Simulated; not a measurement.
## How the band gap of TiO2 (C2/m, No. 12, 12 atoms in the cell; start mp-554278; a measured phase of this formula has another space group) moves with the method

No measured value is used here.

```csv
level (code),value (eV)
LDA,___
PBEsol,2.81 (indirect)
r²SCAN,3.22 (indirect)
```

Q: Some entries are withheld; supply them.

A: 
- LDA, value (eV): 2.76 (indirect)

Computed values are for a static lattice.  Values are at the PBEsol cell. Cutoffs differ between the levels. The program's density-functional and Hartree–Fock values are scalar-relativistic unless marked +SOC, with PAW data made under PBE.

A start named mp-… is a Materials Project structure, which need not be a measured phase.
